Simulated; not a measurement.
**What pressure 22.5 GPa does to KNbO3**

Consider KNbO$_{3}$ (space group P4mm, No. 99; a = 3.9753 Å, c = 4.1075 Å).

Modification: a hydrostatic pressure of 22.5 GPa.

Method: r2SCAN, scalar-relativistic without spin-orbit coupling. Settings: 8×8×8 k-points, 0.05 eV Fermi–Dirac smearing.

Volume per atom: 11.63 Å³ (base 12.98 Å³)
Density: 5.14 g/cm³ (base 4.60 g/cm³)
Lattice parameter a: 387.0 pm (base 397.5 pm)
c/a ratio: 1.003 (base 1.033)
Shortest interatomic distance: 188.7 pm (base 184.5 pm)
Band gap: 2.17 eV (base 2.00 eV)
Gap character: indirect, A → Γ (base indirect, A → Γ)
Width of the top valence band: 1.25 eV (base 1.43 eV)

Final structure:

```yaml
crystal:
  lattice:
    - [3.86978, 0.00000, 0.00000]
    - [0.00000, 3.86978, 0.00000]
    - [0.00000, 0.00000, 3.88155]
  atoms:
    - { symbol: Nb, position: [0.50000, 0.50000, 0.43374] }
    - { symbol: K, position: [0.00000, 0.00000, 0.92480] }
    - { symbol: O, position: [0.50000, 0.50000, 0.91979] }
    - { symbol: O, position: [0.50000, 0.00000, 0.41383] }
    - { symbol: O, position: [0.00000, 0.50000, 0.41383] }
```

Load acts through the strain it causes; cell and atoms are relaxed under it. No phonon test of stability was made. Competing high-pressure phases were not computed. This is not the structure that KNbO3 has at room temperature and ambient pressure.
